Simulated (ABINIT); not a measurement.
**Short convergence ladders for a (111) slab of Si (cut from a parent of space group no. 227; 6 atoms in the cell)**

```xyz
6
Lattice="3.8288 0.0000 0.0000 1.9144 3.3158 0.0000 0.0000 0.0000 22.5970" Properties=species:S:1:pos:R:3 pbc="T T T"
Si     1.4358     0.8290     7.0000
Si     1.4358     0.8290     9.3447
Si     3.3502     1.9342    10.1262
Si     3.3502     1.9342    12.4709
Si     5.2646     3.0395    13.2524
Si     5.2646     3.0395    15.5970
```

Base method: PBEsol, norm-conserving pseudopotentials (PseudoDojo nc-sr-04 PBEsol standard) (plane waves; ABINIT).

Base settings: pseudos = [Si.upf]; ecut = 18 Ha; ixc = -116133; occopt = 3; tsmear = 0.00036749 Ha; ngkpt = 3 3 1; nshiftk = 1; shiftk = 0 0 0; potentials = PseudoDojo nc-sr-04 PBEsol standard; nband = 17.

The count of work is k-points × plane waves × bands × iterations; it is no time. Core times come from one kind of shared machine, to one figure; runs under 30 s give none.

**The vacuum**

The mesh stays at the base's, so the ladder's end is converged at best in this setting alone.

Only quantities that move along the ladder and can be compared are tabulated.

| vacuum between outermost atoms (Å) | free energy less the last step's (meV/atom) | largest difference of a force vector from the last step's (eV/Å) | count of work / last | core time / last (rough) |
|---|---|---|---|---|
| 3.0 | -40.03 | 1.377 | 0.12 | – |
| 4.0 | 1.44 | 0.175 | 0.13 | – |
| 5.0 | 1.32 | 0.034 | 0.16 | – |
| 6.0 | 0.12 | 0.007 | 0.17 | – |
| 7.0 | -0.09 | 0.003 | 0.21 | – |
| 8.0 | -0.06 | 0.001 | 0.25 | – |
| 10.0 | -0.01 | 0.000 | 0.30 | – |
| 12.0 | -0.01 | 0.000 | 0.44 | – |
| 14.0 | 0.00 | 0.000 | 0.55 | 0.6 |
| 17.0 | 0.00 | 0.000 | 0.90 | 0.9 |
| 20.0 | 0.00 | 0.000 | 0.70 | 0.7 |
| 25.0 | 0.00 | 0.000 | 0.90 | 0.9 |
| 30.0 | 0.00 | 0.000 | 1.0 | 1 |

Smallest vacuum between outermost atoms (Å) that holds the forces within 0.01 eV/Å of the last step, with all finer ones: 6.0, at 0.17 of the last step's count of work; the step before is off by 0.034 eV/Å.

Smallest vacuum between outermost atoms (Å) that holds the free energy within 2 meV/atom of the last step, with all finer ones: 4.0, at 0.13 of the last step's count of work; the step before is off by 40 meV/atom.

**The k-point mesh**

Only quantities that move along the ladder and can be compared are tabulated.

```csv
ngkpt,free energy less the last step's (meV/atom),largest difference of a force vector from the last step's (eV/Å),count of work / last,core time / last (rough)
2 2 1,264.50,0.466,0.019,–
3 3 1,158.69,0.365,0.055,0.05
4 4 1,41.90,0.179,0.068,0.06
5 5 1,9.55,0.080,0.083,0.08
6 6 1,7.78,0.169,0.088,0.09
7 7 1,1.04,0.017,0.13,0.1
9 9 1,-1.34,0.029,0.19,0.2
10 10 1,1.19,0.037,0.18,0.2
12 12 1,-1.19,0.030,0.27,0.3
14 14 1,-0.27,0.008,0.30,0.3
16 16 1,0.27,0.009,0.39,0.4
19 19 1,-0.34,0.013,0.48,0.5
22 22 1,-0.34,0.006,0.74,0.7
26 26 1,0.00,0.000,1.0,1
```

Coarsest ngkpt that holds the free energy within 2 meV/atom of the last step, with all finer ones: 7 7 1, at 0.13 of the last step's count of work and about 0.1 of the last step's time; the step before is off by 7.8 meV/atom.

**The plane-wave cutoff**

The mesh stays at the base's, so the ladder's end is converged at best in this setting alone.

Only quantities that move along the ladder and can be compared are tabulated.

| ecut | free energy less the last step's (meV/atom) | largest difference of a force vector from the last step's (eV/Å) | count of work / last | core time / last (rough) |
|---|---|---|---|---|
| 9 Ha | 26.67 | 0.007 | 0.095 | – |
| 11 Ha | 6.46 | 0.009 | 0.19 | – |
| 13 Ha | 3.13 | 0.002 | 0.28 | – |
| 15 Ha | 1.67 | 0.001 | 0.21 | – |
| 18 Ha | 0.44 | 0.000 | 0.31 | 0.4 |
| 22 Ha | 0.13 | 0.000 | 0.46 | 0.4 |
| 36 Ha | 0.00 | 0.000 | 1.0 | 1 |

Coarsest ecut that holds the forces within 0.005 eV/Å of the last step, with all finer ones: 13 Ha, at 0.28 of the last step's count of work; the step before is off by 0.009 eV/Å.

Coarsest ecut that holds the free energy within 1 meV/atom of the last step, with all finer ones: 18 Ha, at 0.31 of the last step's count of work and about 0.4 of the last step's time; the step before is off by 1.7 meV/atom.

On the base run: the starting cell has typed, rounded lattice constants, without a prior relaxation at this level. The slab is cut from that crystal through the closely spaced double layers, so each outermost atom keeps one bond and has three dangling ones; the usual Si(111) face, cut between double layers, has one dangling bond per surface atom. The faces are unrelaxed. Its lattice was rescaled by up to half a per cent. Spin polarisation is off, though cut faces can carry moments; the slab shows no gap. Without a gap this mesh is coarse (it stands for a supercell whose shortest in-plane vector is 11 Å).

Left out of this page: 1 run of the series outside the window shown, repeating another row's setting, or not comparable; 1 run of the series failed or unconverged.
